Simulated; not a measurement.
Consider this model of amorphous Ga$_{24}$O$_{35}$.

```yaml
crystal:
  lattice:
    - [9.20902, 0.00000, 0.00000]
    - [0.00000, 9.20902, 0.00000]
    - [0.00000, 0.00000, 9.20902]
  atoms:
    - { symbol: Ga, position: [0.26218, 0.58996, 0.85655] }
    - { symbol: Ga, position: [0.78935, 0.05697, 0.45361] }
    - { symbol: Ga, position: [0.59666, 0.71918, 0.75151] }
    - { symbol: Ga, position: [0.17591, 0.99993, 0.82785] }
    - { symbol: Ga, position: [0.14111, 0.72032, 0.61942] }
    - { symbol: Ga, position: [0.27861, 0.04915, 0.16699] }
    - { symbol: Ga, position: [0.37392, 0.28432, 0.97111] }
    - { symbol: Ga, position: [0.49695, 0.04782, 0.73026] }
    - { symbol: Ga, position: [0.89017, 0.15359, 0.71916] }
    - { symbol: Ga, position: [0.37604, 0.48525, 0.49175] }
    - { symbol: Ga, position: [0.18274, 0.03743, 0.48524] }
    - { symbol: Ga, position: [0.79608, 0.35373, 0.21942] }
    - { symbol: Ga, position: [0.52490, 0.84277, 0.41649] }
    - { symbol: Ga, position: [0.88062, 0.87068, 0.95372] }
    - { symbol: Ga, position: [0.47967, 0.21396, 0.36131] }
    - { symbol: Ga, position: [0.23800, 0.72996, 0.29769] }
    - { symbol: Ga, position: [0.93212, 0.55007, 0.41051] }
    - { symbol: Ga, position: [0.03212, 0.54780, 0.07794] }
    - { symbol: Ga, position: [0.87020, 0.55445, 0.76066] }
    - { symbol: Ga, position: [0.63501, 0.34153, 0.68694] }
    - { symbol: Ga, position: [0.46617, 0.81804, 0.03539] }
    - { symbol: Ga, position: [0.76974, 0.77513, 0.22113] }
    - { symbol: Ga, position: [0.64568, 0.11272, 0.07907] }
    - { symbol: Ga, position: [0.10405, 0.31182, 0.29727] }
    - { symbol: O, position: [0.66566, 0.54481, 0.68182] }
    - { symbol: O, position: [0.28441, 0.45778, 0.00768] }
    - { symbol: O, position: [0.40307, 0.01858, 0.38743] }
    - { symbol: O, position: [0.93159, 0.34752, 0.40546] }
    - { symbol: O, position: [0.10666, 0.57725, 0.28230] }
    - { symbol: O, position: [0.26745, 0.55644, 0.65017] }
    - { symbol: O, position: [0.73904, 0.86390, 0.41112] }
    - { symbol: O, position: [0.97224, 0.02335, 0.85180] }
    - { symbol: O, position: [0.53075, 0.35338, 0.50696] }
    - { symbol: O, position: [0.48842, 0.25168, 0.80360] }
    - { symbol: O, position: [0.27947, 0.06862, 0.66635] }
    - { symbol: O, position: [0.27989, 0.84574, 0.13261] }
    - { symbol: O, position: [0.77928, 0.56504, 0.28000] }
    - { symbol: O, position: [0.78436, 0.96625, 0.10405] }
    - { symbol: O, position: [0.15452, 0.83542, 0.45452] }
    - { symbol: O, position: [0.40380, 0.66648, 0.39930] }
    - { symbol: O, position: [0.44425, 0.18168, 0.15062] }
    - { symbol: O, position: [0.69248, 0.11622, 0.64029] }
    - { symbol: O, position: [0.23887, 0.12046, 0.97640] }
    - { symbol: O, position: [0.53542, 0.98410, 0.93105] }
    - { symbol: O, position: [0.97437, 0.07805, 0.54690] }
    - { symbol: O, position: [0.99165, 0.35528, 0.12894] }
    - { symbol: O, position: [0.69002, 0.17463, 0.31592] }
    - { symbol: O, position: [0.69532, 0.30387, 0.05250] }
    - { symbol: O, position: [0.13186, 0.10551, 0.29408] }
    - { symbol: O, position: [0.78402, 0.74251, 0.83258] }
    - { symbol: O, position: [0.96001, 0.63305, 0.58879] }
    - { symbol: O, position: [0.83751, 0.34381, 0.74665] }
    - { symbol: O, position: [0.04362, 0.55180, 0.87621] }
    - { symbol: O, position: [0.18102, 0.79703, 0.80240] }
    - { symbol: O, position: [0.29144, 0.33953, 0.37409] }
    - { symbol: O, position: [0.94039, 0.73755, 0.09990] }
    - { symbol: O, position: [0.45375, 0.67858, 0.89268] }
    - { symbol: O, position: [0.51945, 0.86163, 0.63032] }
    - { symbol: O, position: [0.56674, 0.79035, 0.20348] }
```

Level of theory: PBE, scalar-relativistic without spin-orbit coupling (plane waves to 420 eV, PAW). Neutral PBE cell: geometry relaxed at the zone centre alone, pressure and energy then taken on a 2×2×2 Γ-centred mesh; Fermi-Dirac width 0.02 eV; no spin polarisation. The usual formal charges leave 2 electrons over, so the level spacing at the Fermi energy parts defect or band states and needn't be the band gap.

The cell was made by melting and quenching with the CHGNet potential and then relaxed with DFT. O atoms were pushed apart under 1.9 Å during the dynamics, to hinder bonds among them. The hot cell started wider than the set density and was brought back towards it in steps. It is the lowest in DFT energy of 2 quenches. It is a model cell: composition and starting density were chosen by hand, and all elements were melted together. No dispersion term was used. Its density started from a set value of 4.70 and ended at 4.75 g/cm³. The simulated quench (nominally 350 K/ps over its main leg) is rapid and tends to freeze in more defects than a deposited or slowly cooled glass has. A cell of this size samples the disorder only roughly. The volume was free in the relaxation, at fixed shape.

**Question.** Give the pressure, the energy against reference phases and the spacing of the highest filled and lowest empty levels.

**Answer.** 
- Pressure on a 2×2×2 Γ-centred mesh: 1.1 kbar
- Largest force and stress component on that mesh (the relaxation ran on the zone centre alone): 0.10 eV/Å and 1.3 GPa
- Energy relative to beta Ga2O3 + alpha gallium (lowest mix at this level among the phases computed, not always the ambient ones): 169 meV/atom
- Level spacing at the Fermi energy on a 2×2×2 Γ-centred mesh (PBE): within the smearing (under twice its width)

**Question.** At PBE and the zone centre, how localised are the states just below and above the Fermi level (participation number: the atoms over which a state spreads)?

**Answer.** The highest filled state is spread over 55.6 atoms' worth, largest on Ga8, with weights by element (charge in smoothed Voronoi cells) O 0.53, Ga 0.47. The lowest empty state is spread over 34.5 atoms' worth, largest on Ga8, with weights by element (charge in smoothed Voronoi cells) O 0.55, Ga 0.45.

The spare electrons fill defect levels or the bottom of the conduction band, and on the 2×2×2 mesh the levels at the Fermi energy are partly filled. At the zone centre alone, the highest filled and lowest empty levels lie 2.5 eV apart and none is partly filled. That spacing comes from sampling a small cell at one k-point and is no band gap: on the 2×2×2 mesh the bands overlap.

Bonds are counted up to Ga-Ga 2.68 Å, Ga-O 2.58 Å, O-O 1.58 Å. Two cations that share two anions don't count as bonded, nor two that share one unless they lie closer than Ga-Ga 2.61 Å.
